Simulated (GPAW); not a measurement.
GPAW 25.7.0, DFT, PBE, plane waves, PAW datasets of gpaw-data 1.0.1: BiPt (from the phase in space group 194, mp-1066078), 4 atoms. Basis and mesh were picked for this test and aren't claimed converged.

```yaml
cell: 4.38, 4.38, 5.53 Å; 90, 90, 120°
task: scf
mode.name: pw
mode.ecut: 350 eV
xc: PBE
k mesh: 6×6×4
kpts.gamma: true
occupations.name: fermi-dirac
occupations.width: 0.1 eV
convergence.density (electrons an electron): 1e-05
maxiter: 150
parallel.kpt: 2
parallel.band: 1
parallel.domain: 1
parallel.sl_auto: false
parallel.augment_grids: true
eigensolver.name: dav (default)
eigensolver.niter: 2 (default)
mixer.method: separate (default)
convergence.eigenstates (eV² an electron): 4e-08 (default)
convergence.energy (eV an electron): 0.0005 (default)
k-points after symmetry: 76
bands: 42
electrons: 62
plane_waves: 1397
coarse_grid: 20*20*24
symmetry_operations: 2
```

Settings of this run: mixer.beta = 0.05, mixer.nmaxold = 5, mixer.weight = 50, mixer.backend = broyden; 2 ranks.

```
iteration  energy (eV)  log10 change of eigenstates  log10 change of density
---------  -----------  ---------------------------  -----------------------
2           -23.102445                        -1.48                    -1.53
3           -23.102033                        -1.51                    -1.54
4           -23.090719                        -3.22                    -1.85
5           -22.888296                        -2.97                    -1.85
6           -22.740727                        -2.42                    -2.03
7           -22.741665                        -4.05                    -2.52
8           -22.737192                        -4.23                    -2.54
9           -22.734150                        -3.57                    -2.66
10          -22.734171                        -4.89                    -2.99
11          -22.734460                        -5.06                    -3.03
12          -22.734370                        -6.32                    -2.95
13          -22.734254                        -6.08                    -2.97
14          -22.734871                        -4.51                    -3.00
15          -22.734678                        -5.96                    -3.06
16          -22.734542                        -5.00                    -3.10
17          -22.734668                        -5.96                    -3.19
18          -22.734750                        -5.61                    -3.27
19          -22.734823                        -5.77                    -3.45
20          -22.734801                        -6.99                    -3.45
21          -22.734737                        -6.21                    -3.47
22          -22.734689                        -5.96                    -3.53
23          -22.734668                        -6.67                    -3.60
24          -22.734660                        -5.75                    -3.73
25          -22.734660                        -6.93                    -4.33
26          -22.734655                        -7.37                    -4.32
27          -22.734653                        -7.81                    -4.43
28          -22.734654                        -8.68                    -4.50
29          -22.734655                        -8.13                    -4.57
30          -22.734655                        -9.18                    -4.74
31          -22.734654                        -9.95                    -4.77
32          -22.734654                        -9.47                    -4.78
33          -22.734654                        -8.70                    -4.90
34          -22.734653                        -9.61                    -5.19
```

It converged after 34 SCF iterations.

Problem. The cycle is slow. Which setting should be changed?

Solution. Several could match; the one computed here: mixer.beta = 0.2 (16 SCF iterations), all else kept. The other changes of this size gave: mixer.backend = pulay (default) (26). With more settings changed, the fewest of all runs of this system: mixer.beta = 0.6, mixer.nmaxold = 8, mixer.weight = 1, mixer.backend = pulay (default) (10). The change moves the result by: energy under 0.001 meV/atom. Counts are of single runs.
